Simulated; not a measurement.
Take Ga₂O₃ (space group R-3m, No. 166; a = 2.9881 Å, c = 22.8522 Å (hexagonal axes); a hypothetical phase, not in the database extracts checked) as the base.

Levels (PAW): PBEsol (420 eV, no spin-orbit coupling); HSE06 (420 eV, spin-orbit coupling left out).

Its gap is 2.85 eV with PBEsol and 4.56 eV with HSE06.

Now apply this change: a hydrostatic pressure of 0.3 GPa.

With PBEsol the gap becomes 2.71 eV.

If the HSE06 correction stayed the same, what would the HSE06 gap be, and what does the HSE06 run give?

A rigid correction of +1.71 eV gives 4.42 eV. The HSE06 run gives 4.42 eV, so the two effects roughly add.

Single points use the geometry relaxed with PBEsol. HSE06 gaps are upper bounds (no full band path). Load acts through the strain it causes; cell and atoms are relaxed under it. The crystal is a stack of weakly bound layers, and the pressure mainly closes the space between them (c falls from 22.85 to 21.90 Å). PBEsol has no dispersion correction here, so this spacing, its softness and the resulting shift of the gap are uncertain. Stability against distortions was not tested.
